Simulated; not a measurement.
# A computed series for Ir: response to strain

The reference is Ir in the fcc (Cu type) structure (space group Fm-3m, No. 225; relaxed with 0.1 eV smearing).

```
Ir
1.0
    0.00000     1.93563     1.93563
    1.93563     0.00000     1.93563
    1.93563     1.93563     0.00000
Ir
1
Cartesian
  0.00000   0.00000   0.00000
```

Cartesian axes are those of the cell as printed.

Strains are applied to the cell and any free atomic positions relax; under biaxial strain the out-of-plane vector relaxes too.

The values are results of PBE, without spin-orbit coupling, earlier PAW set, not measurements.

Notes on the quantities. energy relative to the base: free energy F; pressure: mean of the normal stresses, compression positive.

```tsv
case	energy relative to the base	shortest interatomic distance	pressure
base	0 meV/atom	2.737 Å	0.0 GPa
biaxial strain −1.51 %, plane normal [001], relaxed out of plane	…	…	6.9 GPa
biaxial strain −1.43 %, plane normal [001], relaxed out of plane	…	2.698 Å	6.5 GPa
isotropic strain +0.55 %	+4.2 meV/atom	2.752 Å	-5.5 GPa
uniaxial strain ε_xx = +0.33 %	+0.3 meV/atom	2.737 Å	…
tensor shear ε_yz = −0.94 %	+4.1 meV/atom	2.712 Å	0.2 GPa
```

Problem. Complete the table.

Solution. 
- biaxial strain −1.51 %, plane normal [001], relaxed out of plane, energy relative to the base: +14 meV/atom
- biaxial strain −1.51 %, plane normal [001], relaxed out of plane, shortest interatomic distance: 2.696 Å
- biaxial strain −1.43 %, plane normal [001], relaxed out of plane, energy relative to the base: +12 meV/atom
- uniaxial strain ε_xx = +0.33 %, pressure: -1.1 GPa

No phonon test of stability was made. All final runs are without spin polarisation.
